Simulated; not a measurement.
# Input and output of a self-consistent single point for a (100) slab of HfN (cut from a parent of space group no. 225; 8 atoms in the cell) (unnamed code)

Method of the run: PBEsol, PAW files made with PBE (plane waves; the unnamed code).

The input file:

Unnamed-code input:
```yaml
crystal:
  lattice:
    - [3.180142, 0.000000, 0.000000]
    - [-3.180142, 3.180142, 0.000000]
    - [0.000000, 0.000000, 20.746011]
  atoms:
    - { symbol: Hf, position: [0.000000, 0.000000, 0.445807] }
    - { symbol: Hf, position: [0.000000, 0.500000, 0.337414] }
    - { symbol: Hf, position: [0.000000, 0.000000, 0.662586] }
    - { symbol: Hf, position: [0.000000, 0.500000, 0.554199] }
    - { symbol: N, position: [0.000000, 0.000000, 0.337414] }
    - { symbol: N, position: [0.000000, 0.500000, 0.445807] }
    - { symbol: N, position: [0.000000, 0.000000, 0.554199] }
    - { symbol: N, position: [0.000000, 0.500000, 0.662586] }
basis:
  ecutwfc: 30.9 Ry
kpoints:
  mp_grid:
    grid: [13, 13, 1]
hamiltonian:
  xc: pbesol
  pseudopotentials:
    paw: { folder: ./paw }
    kind: paw
scf:
  occupations:
    method: fermi_dirac
    width: 0.0073 Ry
output:
  forces: true
  eigenvalues: true
  stress: true
```

Output, abridged:

```
WARN the atoms were moved onto the symmetric positions of the space group found under crystal.symmetry.tolerance 1.0e-5 (fractional …
WARN dft: RAYON_NUM_THREADS=1 ignored (pool sized by the plan → 1); use --threads N
Pseudopotentials: kind: paw
Pseudopotential: Hf, paw, valence charge 26
Pseudopotential: N, paw, valence charge 5
Crystal: 8 atoms, lattice volume = 209.811 Å³
Basis set: ecut = 420.4159175005146 eV, 4101 PW (Γ), exchange–correlation on 48×64×288 points (8 copies of the dense FFT grid, shifted against one another)
Bands: 75, of which v1, the nominal top of the filled ones, is band 62 counted from 1 (61 counted from 0)
Symmetry: 16 space group operations
Space group: P4/nmm (ITA 129), of the structure as read, at distance tolerance 5.9e-5 Å
k-points: 28 of 169
PAW frozen core: Hf, regenerated for the run's functional, and the local potential with it
PAW frozen core: N, regenerated for the run's functional, and the local potential with it
Initial density: superposition of atomic densities (neutral atoms: chi_scale 0, normalization atom)
Initial wavefunctions: pseudopotential atomic-orbital guess
Eigensolver: davidson
Functional: x = pbesol(κ = 0.804, μ = 0.12345679012345678), c = pbesol(β = 0.046)
SCF iter   1: F=—  HF=-63931.359142 eV  |F-HF|=—  |Δ(HF+E_count)|=         —  Δρ=1.02e-1  dr2=4.12e1  ethr=3.10e-3  ⟨swp⟩=6.5  Hψ=8307  notcnv=0  defer=16
all-band conjugate gradients solve this SCF's bands
preconditioner: auto → LDOS
SCF iter   2: F=—  HF=-63933.160111 eV  |F-HF|=—  |Δ(HF+E_count)|=    1.80e0  Δρ=1.30e-1  dr2=1.22e2  ethr=3.10e-3  ⟨swp⟩=9.2  Hψ=9377  notcnv=0  defer=80  recentre
SCF iter   3: F=—  HF=-63922.755490 eV  |F-HF|=—  |Δ(HF+E_count)|=    1.04e1  Δρ=2.66e-2  dr2=5.81e0  ethr=3.10e-3  ⟨swp⟩=7.7  Hψ=7993  notcnv=0  defer=46
SCF iter   4: F=—  HF=-63921.843922 eV  |F-HF|=—  |Δ(HF+E_count)|=   9.12e-1  Δρ=7.05e-3  dr2=9.10e-1  ethr=3.10e-3  ⟨swp⟩=4.2  Hψ=3415  notcnv=0  defer=63
SCF iter   5: F=—  HF=-63921.724453 eV  |F-HF|=—  |Δ(HF+E_count)|=   1.19e-1  Δρ=2.98e-3  dr2=2.47e-1  ethr=7.34e-4  ⟨swp⟩=5.1  Hψ=3858  notcnv=0  defer=55
SCF iter   6: F=—  HF=-63921.689323 eV  |F-HF|=—  |Δ(HF+E_count)|=   3.51e-2  Δρ=1.17e-3  dr2=4.92e-2  ethr=2.00e-4  ⟨swp⟩=3.2  Hψ=2970  notcnv=0  defer=50
SCF iter   7: F=—  HF=-63921.682727 eV  |F-HF|=—  |Δ(HF+E_count)|=   6.60e-3  Δρ=6.82e-4  dr2=3.63e-3  ethr=3.96e-5  ⟨swp⟩=2.9  Hψ=3283  notcnv=0  defer=49
SCF iter   8: F=—  HF=-63921.682516 eV  |F-HF|=—  |Δ(HF+E_count)|=   2.11e-4  Δρ=2.98e-4  dr2=3.12e-3  ethr=2.92e-6  ⟨swp⟩=2.6  Hψ=3493  notcnv=0  defer=49
SCF iter   9: F=—  HF=-63921.682241 eV  |F-HF|=—  |Δ(HF+E_count)|=   2.75e-4  Δρ=1.16e-4  dr2=3.37e-4  ethr=2.52e-6  ⟨swp⟩=2.2  Hψ=2414  notcnv=0  defer=50
SCF iter  10: F=—  HF=-63921.682346 eV  |F-HF|=—  |Δ(HF+E_count)|=   1.05e-4  Δρ=2.82e-5  dr2=2.26e-6  ethr=2.72e-7  ⟨swp⟩=2.7  Hψ=3288  notcnv=0  defer=50
SCF iter  11: F=—  HF=-63921.682519 eV  |F-HF|=—  |Δ(HF+E_count)|=   1.73e-4  Δρ=1.36e-5  dr2=5.99e-7  ethr=1.83e-9  ⟨swp⟩=3.9  Hψ=5419  notcnv=0  defer=49
SCF iter  12: F=-63921.682520 eV  HF=-63921.682519 eV  |F-HF|=6.23e-8  |Δ(HF+E_count)|=   8.70e-7  Δρ=5.10e-6  dr2=8.61e-8  ethr=8.06e-11  ⟨swp⟩=18.4  Hψ=17722  notcnv=0
SCF 1 converged in 12 iterations: F = -63921.682520 eV  dr2 = 8.61e-8
SCF converged after 12 iterations
Free energy (F): -63921.682520 eV
Harris-Foulkes:  -63921.682519 eV  (|F-HF|=6.23e-8)
Internal energy: -63921.568550 eV  (E = F + TS)
E sigma→0 (E₀):  -63921.625535 eV
Entropy (-TS):   -0.113970 eV (-14.246 meV/atom)
Fermi energy:    8.115401 eV
--- Per-component energies (eV) ---
  E_band       = -1216.575728
  E_kinetic    = 2146.405194
  E_local      = -181906.654268  (includes V_loc(G=0)·N_el)
  E_nonlocal   = 410.333167
  E_hartree    = 89893.614259
  E_xc         = -1294.698258
  E_vxc        = -1319.967536  (∫ρ·V_xc dr)
  E_paw        = -30800.844835  (= ΣΔE_a)
  E_vpaw       = -333.875748  (= ΣTr[D̂ρ^β])
  E_aug_tail   = 0.003911  (compensation charges beyond the density's cutoff)
  E_ewald      = 57625.155661
  E_core_change = 5.116620  (= ΣΔE_core)
  E_smearing   = -0.113970  (= −TS)
  E_closure    = -0.000000  (closes the sum)
  Σ components = -63921.682520   (vs F -63921.682520, Δ=0.00e0)
--- Forces (eV/Å), atoms counted from 1 ---
  atom   1  Hf     0.00000000     0.00000000    -0.00451980
  atom   2  Hf     0.00000000     0.00000000     1.44305983
  atom   3  Hf     0.00000000     0.00000000    -1.44305983
  atom   4  Hf     0.00000000     0.00000000     0.00451980
  atom   5  N      0.00000000     0.00000000    -0.86448193
  atom   6  N      0.00000000     0.00000000    -0.88359894
  atom   7  N      0.00000000     0.00000000     0.88359894
  atom   8  N      0.00000000     0.00000000     0.86448193
  max |Σ_I F_I| component: 1.11e-16 eV/Å
--- Stress (GPa, compression-positive) ---
       -4.516060       0.000000       0.000000
        0.000000      -4.516060       0.000000
        0.000000       0.000000      -1.455799
  P = ⅓ Tr σ = -3.4960 GPa (-34.960 kbar)
  The stress holds the Pulay correction. Without it, at fixed plane waves, as pw.x and ABINIT print it: P = -3.6497 GPa
--- Band table (eV; the first three rows and the last of 28) ---
  k-point 0: bands = ["-54.7735", "-54.7733", "-54.4720", "-54.4282", "-23.8053", "-23.7491", "-23.3840", "-23.2594", "-23.2594", "-23.2341", "-23.2341", "-23.0782", "-23.0782", "-23.0154", "-22.9387", "-22.9387", "-9.1022", "-8.4087", "-7.8485", [...]
  k-point 1: bands = ["-54.7722", "-54.7721", "-54.4702", "-54.4276", "-23.7972", "-23.7509", "-23.4162", "-23.2907", "-23.2529", "-23.2381", "-23.2292", "-23.1323", "-23.0745", "-22.9904", "-22.9665", "-22.9379", "-9.0135", "-8.3354", "-7.7749", [...]
  k-point 2: bands = ["-54.7686", "-54.7685", "-54.4651", "-54.4262", "-23.7753", "-23.7594", "-23.5019", "-23.3776", "-23.2618", "-23.2344", "-23.2250", "-23.2152", "-23.0636", "-23.0310", "-22.9732", "-22.9364", "-8.7624", "-8.1310", "-7.5671", [...]
  k-point 27: bands = ["-54.7307", "-54.7307", "-54.4085", "-54.4079", "-23.7299", "-23.7263", "-23.6671", "-23.6583", "-23.5869", "-23.5856", "-23.4801", "-23.4746", "-23.2907", "-23.2848", "-23.1946", "-23.1887", "-8.1276", "-8.1188", "-7.2401", [...]
```

The run converged in 12 iterations.

The starting cell has typed, rounded lattice constants, without a prior relaxation at this level. The slab is cut from that crystal, and its faces are unrelaxed. Its lattice was rescaled by up to half a per cent. Spin-orbit coupling is off. Spin polarisation is off, though cut faces can carry moments; the slab shows no gap. Forces in this geometry exceed 1 eV/Å.
